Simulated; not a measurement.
# By hand: energy of the reaction between neutral defects in SiC (4H, P6₃mc)

Subject: the energy of the reaction between neutral defects in SiC (4H, P6₃mc). Reaction: cell B + Si (diamond) → cell A. A negative value means that the right-hand side lies lower.

A: a supercell of 72 sites of SiC (4H, P6₃mc) with one empty Si site amid 4 C; Si off the lattice sites (3 C at 1.80–2.07 Å and 3 Si at 2.28–2.39 Å and 1 Sn at 2.30 Å); Sn off the lattice sites (3 C at 1.98–2.24 Å and 5 Si at 2.30–2.59 Å); the closest two of these centres are 1.2 Å apart, the farthest 2.3 Å; spin state with PBE: run without spin.

B: a supercell of 72 sites of SiC (4H, P6₃mc) with Sn on a Si site (4 C at 2.09–2.10 Å); spin state with PBE: run without spin.

Setting: static, neutral cells (PAW) whose structures rest at the PBE level. The program runs with its default PAW set. Other levels take these structures. The lattices are those relaxed with PBE, so at other levels the solids can be strained, which adds to the spread. Larger cells are relaxed from a start prepared with the learned potential CHGNet, on a coarser mesh till forces fall under 0.03 eV/Å, which some starts already meet. A dispersion term (D3(BJ), or D4 for r2SCAN) was computed beside these levels and is taken off wherever the name lacks it. The PAW files were made for PBE and serve at the other functionals too. Space groups of crystals are read within 0.01 Å. Spin-orbit coupling is left out. Cell B has symmetry P3m1 within 0.02 Å and got no random move, so less symmetric positions, which may lie lower, weren't tried.

Total energies of the cells in eV, at zero smearing width. They compare only within one column; the weights balance every element.

| cell | atoms | weight | r2SCAN | LDA |
|---|---|---|---|---|
| A: SiC:Si_i + Sn_i + V_Si | 73 | +1 | -38111.77102 | -36545.37105 |
| B: SiC:Sn_Si | 72 | −1 | -37484.52218 | -35946.96416 |
| Si (diamond) | 2 | −1/2 | -1278.13039 | -1217.27963 |

r2SCAN: (-38111.77102) − (-37484.52218) − 1/2 × (-1278.13039) = 11.816 eV.

LDA: (-36545.37105) − (-35946.96416) − 1/2 × (-1217.27963) = 10.233 eV.

What follows from the r2SCAN value: Per mole of the reaction as written, 11.816 eV × 96.485 = 1140.1 kJ.
